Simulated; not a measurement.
Reference: InP (F-43m), PBE with spin-orbit coupling, rigid bands (plane waves, PAW); axes and stresses refer to this cell.

```
InP
1.0
    0.00000     2.93899     2.93899
    2.93899     0.00000     2.93899
    2.93899     2.93899     0.00000
In P
1 1
Cartesian
  0.00000   0.00000   0.00000
  1.46950   1.46950   1.46950
```

- hole conductivity mass = 0.57 mₑ
- Seebeck coefficient, p-type 1e19 cm⁻³ = 320 μV/K
- band gap = 0.64 eV

```json
[
 {"Change": "biaxial stress in (111) of 3 GPa (compression positive)", "hole conductivity mass": "0.45 mₑ", "Seebeck coefficient, p-type 1e19 cm⁻³": "[?]", "band gap": "0.68 eV"},
 {"Change": "hydrostatic pressure of 1 GPa (compression positive)", "hole conductivity mass": "[?]", "Seebeck coefficient, p-type 1e19 cm⁻³": "319 μV/K", "band gap": "0.72 eV"},
 {"Change": "hydrostatic pressure of 2 GPa (compression positive)", "hole conductivity mass": "0.55 mₑ", "Seebeck coefficient, p-type 1e19 cm⁻³": "317 μV/K", "band gap": "0.79 eV"},
 {"Change": "hydrostatic pressure of 6 GPa (compression positive)", "hole conductivity mass": "0.52 mₑ", "Seebeck coefficient, p-type 1e19 cm⁻³": "[?]", "band gap": "1.05 eV"},
 {"Change": "uniaxial stress along [001] of 5 GPa (compression positive)", "hole conductivity mass": "0.158 mₑ", "Seebeck coefficient, p-type 1e19 cm⁻³": "[?]", "band gap": "0.31 eV"},
 {"Change": "uniaxial stress along [110] of -3 GPa (compression positive)", "hole conductivity mass": "0.44 mₑ", "Seebeck coefficient, p-type 1e19 cm⁻³": "265 μV/K", "band gap": "0.45 eV"}
]
```

**Question.** Complete the blanks.

**Answer.** 
- biaxial stress in (111) of 3 GPa (compression positive), Seebeck coefficient, p-type 1e19 cm⁻³: 283 μV/K
- hydrostatic pressure of 1 GPa (compression positive), hole conductivity mass: 0.56 mₑ
- hydrostatic pressure of 6 GPa (compression positive), Seebeck coefficient, p-type 1e19 cm⁻³: 312 μV/K
- uniaxial stress along [001] of 5 GPa (compression positive), Seebeck coefficient, p-type 1e19 cm⁻³: 151 μV/K

Masses are for dilute carriers at 300 K, harmonic means over directions unless an axis is named. Seebeck coefficients are for the stated density at 300 K, with one relaxation time for all states and whether or not that doping can be reached. Stresses and pressures are the targets of the relaxation.  The structure type is held under load, also where the real crystal would transform.
